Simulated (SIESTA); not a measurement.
Worked example: self-consistent single point of Se2O5 (P1, 28 atoms in the cell) in SIESTA.

Level of theory: GGA PBEsol, numerical atomic orbitals DZP, PseudoDojo PBEsol standard norm-conserving potentials (rewritten from UPF to PSML) run with SIESTA.

```yaml
crystal:
  lattice:
    - [4.58223, 0.00000, 0.00000]
    - [0.00000, 6.97383, 0.00000]
    - [-0.54689, 0.00000, 13.71196]
  atoms:
    - { symbol: Se, position: [0.35546, 0.22615, 0.63973] }
    - { symbol: Se, position: [0.65691, 0.75183, 0.36310] }
    - { symbol: Se, position: [0.63552, 0.74245, 0.86272] }
    - { symbol: Se, position: [0.34102, 0.24884, 0.14628] }
    - { symbol: Se, position: [0.50139, 0.28337, 0.87009] }
    - { symbol: Se, position: [0.47994, 0.73194, 0.12630] }
    - { symbol: Se, position: [0.49427, 0.78481, 0.62545] }
    - { symbol: Se, position: [0.48980, 0.20758, 0.37652] }
    - { symbol: O, position: [0.69949, 0.23479, 0.64163] }
    - { symbol: O, position: [0.29629, 0.74705, 0.35945] }
    - { symbol: O, position: [0.28698, 0.76358, 0.85096] }
    - { symbol: O, position: [0.70408, 0.24754, 0.15207] }
    - { symbol: O, position: [0.29377, 0.30150, 0.77346] }
    - { symbol: O, position: [0.70222, 0.70140, 0.23086] }
    - { symbol: O, position: [0.77262, 0.77556, 0.73288] }
    - { symbol: O, position: [0.25167, 0.20800, 0.27461] }
    - { symbol: O, position: [0.28797, 0.17587, 0.45782] }
    - { symbol: O, position: [0.73204, 0.83230, 0.53220] }
    - { symbol: O, position: [0.71891, 0.66246, 0.03344] }
    - { symbol: O, position: [0.28496, 0.35124, 0.96000] }
    - { symbol: O, position: [0.69543, 0.40558, 0.37807] }
    - { symbol: O, position: [0.29056, 0.62012, 0.61182] }
    - { symbol: O, position: [0.28485, 0.91065, 0.12003] }
    - { symbol: O, position: [0.71146, 0.12514, 0.88456] }
    - { symbol: O, position: [0.75235, 0.01667, 0.34886] }
    - { symbol: O, position: [0.27472, 0.96336, 0.64953] }
    - { symbol: O, position: [0.28224, 0.50098, 0.15545] }
    - { symbol: O, position: [0.72308, 0.47923, 0.84211] }
```

Reference input (self-consistent single point, DFT, GGA PBEsol, numerical atomic orbitals DZP, PseudoDojo PBEsol standard norm-conserving potentials (rewritten from UPF to PSML)): XC.functional = GGA; XC.authors = PBEsol; potentials = PseudoDojo PBEsol standard; PAO.BasisSize = DZP; PAO.EnergyShift = 0.01 Ry; MeshCutoff = 300 Ry; kgrid.MonkhorstPack = 3 2 1 shifted by 0.5 0.5 0.5; OccupationFunction = FD; ElectronicTemperature = 10 K; MaxSCFIterations = 150; SCF.Mixer.Method = Pulay; SCF.Mixer.Weight = 0.25. This run's input differs from it in these lines:

```diff
@@ -65,3 +65,6 @@
 SCF.Mixer.History            6
-SCF.DM.Tolerance             1.0E-05
+SCF.DM.Converge              false
+SCF.H.Converge               false
+SCF.FreeE.Converge           true
+SCF.FreeE.Tolerance          1.0E-01 eV
 Diag.ParallelOverK           true
```

Output (repeated stretches shortened):

```
        iscf     Eharris(eV)        E_KS(eV)     FreeEng(eV)     dDmax    Ef(eV) dHmax(eV)
   scf:    1   -35033.027375   -35213.170100   -35213.170100  1.513183 -4.595329 15.895339
   scf:    2   -35284.238307   -35257.329870   -35257.329870  0.210484 -4.925237  6.708026
   scf:    3   -35265.201956   -35262.499563   -35262.499563  0.092467 -3.946119  2.282019
   scf:    4   -35263.237876   -35262.925450   -35262.925450  0.055161 -4.610973  0.976958
   scf:    5   -35263.092405   -35263.025178   -35263.025178  0.031895 -4.960200  0.284386
SCF Convergence by FreeE criterion
|FreeE_i-FreeE_(i-1)| (eV) <     0.10000000
max |DM_out - DM_in|         :     0.0318952132
max |H_out - H_in|      (eV) :     0.2843861507
SCF cycle converged after 5 iterations

Using DM_out to compute the final energy and forces

siesta: E_KS(eV) =           -35263.0252

siesta: E_KS - E_eggbox =    -35263.0252

siesta: Atomic forces (eV/Ang):
     1   -3.227702    1.669389   -1.023965
     2   -0.184935   -0.577377    1.735704
     3    2.969561    0.069825    1.232035
   [... 25 lines left out ...]
   Tot    0.008930   -0.007654   -0.004915
   Max   11.760474
   Res    3.782916    sqrt( Sum f_i^2 / 3N )
   Max   11.760474    constrained

Stress tensor Voigt[x,y,z,yz,xz,xy] (kbar):     -170.81     -159.84      -89.06        7.82        4.33       27.39
(Free)E + p*V (eV/cell)   -35224.7641
   [... lines left out ...]
siesta: FreeEng =    -35263.025178
   [... lines left out ...]
siesta:    -0.106613    0.017122    0.002837
siesta:     0.017094   -0.099761    0.004942
siesta:     0.002706    0.004879   -0.055584

siesta: Cell volume =        438.175121 Ang**3

siesta: Pressure (static):
siesta:                Solid            Molecule  Units
siesta:           0.00095103         -0.00001943  Ry/Bohr**3
siesta:           0.08731924         -0.00178401  eV/Ang**3
siesta:         139.90084129         -2.85829826  kBar
```

The run stopped after 5 iterations on the loose free-energy criterion alone, with the density and Hamiltonian (still off by 0.28 eV) not tightly converged. Against the reference run the free energy hardly moves (within 1 meV/atom), the pressure hardly changes (13.93 to 13.99 GPa), the largest force goes from 13.366 to 13.45 eV/Å and the gap on the mesh goes from 2.142 to 2.186 eV.

The starting cell comes from a database of computed structures (which also holds hypothetical and non-ambient phases and stackings), without a prior relaxation at this level. Its atoms were displaced at random from the sites of space group no. 14. Values carry the incompleteness of an atom-centred basis. The pressure of about 14 GPa is that of the displaced atoms in a fixed cell, so it does not show how far the cell is from its equilibrium volume. Forces in this geometry exceed 1 eV/Å. The shifted mesh does not hold Γ, so a gap read on it misses any band edge there.

Cost on one core of a shared machine: roughly 30 s.
